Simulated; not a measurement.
Start of a relaxation of rock salt SrO, (001) cell, strained to BaO -1.0% (held in plane at the lattice of BaO strained by -1 %):

```
CELL_PARAMETERS angstrom
      3.90179     0.00000     0.00000
      0.00000     3.90179     0.00000
      0.00000     0.00000     4.92024
ATOMIC_POSITIONS crystal
  Sr 0.00000 0.00000 0.00000
  O  0.50000 0.50000 0.00000
  Sr 0.50000 0.50000 0.50000
  O  0.00000 0.00000 0.50000
```

These are PBE (plane waves to 420 eV, PAW) values and carry that method's errors. No spin–orbit coupling. Its k-point mesh 8×8×6, Fermi–Dirac width 0.01 eV.

Held fixed: cell quantities a, b, angles; free forces relaxed under 0.01 eV/Å.

What does it relax into, and how much energy is released?

The energy falls by 0.026 eV, and the end has space group I4/mmm, which the start had and the run cannot lower.

```
CELL_PARAMETERS angstrom
      3.90179     0.00000     0.00000
      0.00000     3.90179     0.00000
      0.00000     0.00000     5.03396
ATOMIC_POSITIONS crystal
  Sr 0.00000 0.00000 0.00000
  O  0.50000 0.50000 0.00000
  Sr 0.50000 0.50000 0.50000
  O  0.00000 0.00000 0.50000
```
